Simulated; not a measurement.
Input and output of a self-consistent single point for ScOF (P4/nmm, 6 atoms in the cell) (unnamed code)

Method of the run: LDA (PW92), PAW files made with PBE (plane waves; the unnamed code).

Input:

Unnamed-code input:
```yaml
# ScOF
crystal:
  lattice:
    - [3.627520, 0.000000, 0.000000]
    - [0.000000, 3.627520, 0.000000]
    - [0.000000, 0.000000, 5.172200]
  atoms:
    - { symbol: Sc, position: [0.500000, 0.000000, 0.705850] }
    - { symbol: Sc, position: [0.000000, 0.500000, 0.294150] }
    - { symbol: O, position: [0.000000, 0.000000, 0.500000] }
    - { symbol: O, position: [0.500000, 0.500000, 0.500000] }
    - { symbol: F, position: [0.500000, 0.500000, 0.000000] }
    - { symbol: F, position: [0.000000, 0.000000, 0.000000] }
kpoints:
  mp_grid: { grid: [7, 7, 5] }
hamiltonian:
  xc: lda
  pseudopotentials: { paw: { folder: ./paw }, kind: paw }
scf:
  occupations: { method: fixed }
output:
  forces: true
  eigenvalues: true
  stress: true
```

Log, with long lists cut:

```
WARN basis.ecutwfc = 420 eV, the default
WARN dft: RAYON_NUM_THREADS=1 ignored (pool sized by the plan → 1); use --threads N
Pseudopotentials: kind: paw
Pseudopotential: Sc, paw, valence charge 11
Pseudopotential: O, paw, valence charge 6
Pseudopotential: F, paw, valence charge 7
Crystal: 6 atoms, lattice volume = 68.060 Å³
Basis set: ecut = 420 eV, 1313 PW (Γ)
Bands: 30, of which v1, the nominal top of the filled ones, is band 24 counted from 1 (23 counted from 0)
Symmetry: 16 space group operations
Space group: P4/nmm (ITA 129), of the structure as read, at distance tolerance 4.1e-5 Å
k-points: 30 of 245
PAW frozen core: Sc, regenerated for the run's functional, and the local potential with it
PAW frozen core: O, regenerated for the run's functional, and the local potential with it
PAW frozen core: F, regenerated for the run's functional, and the local potential with it
Initial density: superposition of atomic densities (chi_scale 0.1, normalization cell, long waves kept (reshape's long-wave potential 0.17 eV rms))
Initial wavefunctions: pseudopotential atomic-orbital guess
Eigensolver: davidson
Functional: x = slater, c = lda
SCF iter   1: F=—  HF=-6900.323304 eV  |F-HF|=—  |Δ(HF+E_count)|=         —  Δρ=3.92e-1  dr2=1.46e2  ethr=3.10e-3  ⟨swp⟩=4.2  Hψ=3410  notcnv=0  defer=62
all-band conjugate gradients solve this SCF's bands
WARN: iter 1: σ=0 fill of 24 bands saw a band overlap (occupied 9.8641 eV > unoccupied 9.5163 eV) — on an unconverged iterate often a transient of an (band_overlap_at_count)
preconditioner: auto → Resta (q_TF=auto, 2.574 Å⁻¹)
SCF iter   2: F=—  HF=-6895.770774 eV  |F-HF|=—  |Δ(HF+E_count)|=    4.55e0  Δρ=2.52e-1  dr2=2.52e1  ethr=3.10e-3  ⟨swp⟩=4.7  Hψ=3206  notcnv=0  defer=100
SCF iter   3: F=—  HF=-6889.351672 eV  |F-HF|=—  |Δ(HF+E_count)|=    6.42e0  Δρ=9.42e-2  dr2=4.46e0  ethr=3.10e-3  ⟨swp⟩=3.3  Hψ=2121  notcnv=0  defer=95
SCF iter   4: F=—  HF=-6888.315807 eV  |F-HF|=—  |Δ(HF+E_count)|=    1.04e0  Δρ=2.27e-2  dr2=5.25e-1  ethr=3.10e-3  ⟨swp⟩=2.4  Hψ=1898  notcnv=0  defer=89
SCF iter   5: F=—  HF=-6888.209129 eV  |F-HF|=—  |Δ(HF+E_count)|=   1.07e-1  Δρ=1.51e-2  dr2=2.57e-1  ethr=1.09e-3  ⟨swp⟩=2.1  Hψ=1217  notcnv=0  defer=115
SCF iter   6: F=—  HF=-6888.176529 eV  |F-HF|=—  |Δ(HF+E_count)|=   3.26e-2  Δρ=1.24e-2  dr2=1.51e-1  ethr=5.36e-4  ⟨swp⟩=2.0  Hψ=1123  notcnv=0  defer=117
SCF iter   7: F=—  HF=-6888.141699 eV  |F-HF|=—  |Δ(HF+E_count)|=   3.48e-2  Δρ=7.10e-3  dr2=5.09e-2  ethr=3.15e-4  ⟨swp⟩=2.1  Hψ=1214  notcnv=0  defer=114
SCF iter   8: F=—  HF=-6888.128574 eV  |F-HF|=—  |Δ(HF+E_count)|=   1.31e-2  Δρ=3.25e-3  dr2=1.20e-2  ethr=1.06e-4  ⟨swp⟩=2.1  Hψ=1248  notcnv=0  defer=119
SCF iter   9: F=—  HF=-6888.124320 eV  |F-HF|=—  |Δ(HF+E_count)|=   4.25e-3  Δρ=9.27e-4  dr2=8.70e-4  ethr=2.51e-5  ⟨swp⟩=3.0  Hψ=1357  notcnv=0  defer=120
SCF iter  10: F=—  HF=-6888.124049 eV  |F-HF|=—  |Δ(HF+E_count)|=   2.72e-4  Δρ=6.03e-5  dr2=2.70e-6  ethr=1.81e-6  ⟨swp⟩=2.2  Hψ=1581  notcnv=0  defer=119
SCF iter  11: F=—  HF=-6888.124049 eV  |F-HF|=—  |Δ(HF+E_count)|=   1.62e-7  Δρ=1.57e-5  dr2=1.37e-7  ethr=5.63e-9  ⟨swp⟩=2.0  Hψ=1450  notcnv=0  defer=96
SCF iter  12: F=-6888.124049 eV  HF=-6888.124049 eV  |F-HF|=1.27e-9  |Δ(HF+E_count)|=   1.49e-8  Δρ=4.23e-6  dr2=6.96e-9  ethr=2.08e-10  ⟨swp⟩=10.1  Hψ=4247  notcnv=0
SCF 1 converged in 12 iterations: F = -6888.124049 eV  dr2 = 6.96e-9
SCF converged after 12 iterations
Free energy (F): -6888.124049 eV
Harris-Foulkes:  -6888.124049 eV  (|F-HF|=1.27e-9)
Internal energy: -6888.124049 eV  (E = F + TS)
E sigma→0 (E₀):  -6888.124049 eV
Fermi energy:    7.287871 eV
--- Per-component energies (eV) ---
  E_band       = -360.652096
  E_kinetic    = 1141.988615
  E_local      = -3165.415459  (includes V_loc(G=0)·N_el)
  E_nonlocal   = 571.113757
  E_hartree    = 1129.148658
  E_xc         = -464.313630
  E_vxc        = -590.206818  (∫ρ·V_xc dr)
  E_paw        = -2572.339667  (= ΣΔE_a)
  E_vpaw       = -576.433779  (= ΣTr[D̂ρ^β])
  E_aug_tail   = 0.003028  (compensation charges beyond the density's cutoff)
  E_ewald      = -3529.339541
  E_core_change = 1.030193  (= ΣΔE_core)
  E_smearing   = -0.000000  (= −TS)
  E_closure    = 0.000000  (closes the sum)
  Σ components = -6888.124049   (vs F -6888.124049, Δ=0.00e0)
--- Forces (eV/Å), atoms counted from 1 ---
  atom   1  Sc     0.00000000     0.00000000    -0.22384271
  atom   2  Sc    -0.00000000     0.00000000     0.22384271
  atom   3  O      0.00000000     0.00000000    -0.00000000
  atom   4  O     -0.00000000     0.00000000     0.00000000
  atom   5  F      0.00000000     0.00000000     0.00000000
  atom   6  F     -0.00000000     0.00000000    -0.00000000
  max |Σ_I F_I| component: 1.32e-16 eV/Å
--- Stress (GPa, compression-positive) ---
      -12.248312       0.000000       0.000000
        0.000000     -12.248312       0.000000
        0.000000       0.000000     -11.788165
  P = ⅓ Tr σ = -12.0949 GPa (-120.949 kbar)
  The stress holds the Pulay correction. Without it, at fixed plane waves, as pw.x and ABINIT print it: P = -12.6977 GPa
--- Band table (eV; the first three rows and the last of 30) ---
  k-point 0: bands = ["-39.7895", "-39.7387", "-19.0180", "-18.6708", "-18.6708", "-18.5941", "-18.5458", "-18.5458", "-14.3957", "-13.6051", "-8.7296", "-7.7650", "2.0743", "2.8305", "2.8305", "3.0606", "4.1753", "4.1753", "5.1065", "5.1065", [...]
  k-point 1: bands = ["-39.7879", "-39.7403", "-18.9860", "-18.6670", "-18.6670", "-18.6363", "-18.5497", "-18.5497", "-14.3712", "-13.6022", "-8.7646", "-7.7825", "2.3611", "2.8415", "2.8415", "3.3145", "4.0842", "4.0842", "5.1777", "5.1777", [...]
  k-point 2: bands = ["-39.7850", "-39.7431", "-18.9068", "-18.7316", "-18.6601", "-18.6601", "-18.5566", "-18.5566", "-14.3316", "-13.5975", "-8.8211", "-7.8107", "2.8626", "2.8626", "3.0832", "3.9300", "3.9547", "3.9547", "4.5592", "5.2732", [...]
  k-point 29: bands = ["-39.7489", "-39.7468", "-18.9376", "-18.9278", "-18.7489", "-18.6938", "-18.6861", "-18.6461", "-13.9270", "-13.8898", "-7.9615", "-7.9079", "2.2996", "2.3886", "3.5388", "3.6626", "3.6980", "3.9046", "5.2108", "5.3500", [...]
```

The run converged in 12 iterations.

The starting cell comes from a database of computed structures (which also holds hypothetical and non-ambient phases and stackings), without a prior relaxation at this level. With a pressure of about -12 GPa the cell is away from its equilibrium volume at this level. The unnamed code's pressure includes its estimate of the finite-basis (Pulay) stress. Without the estimate this run gives -12.70 GPa.
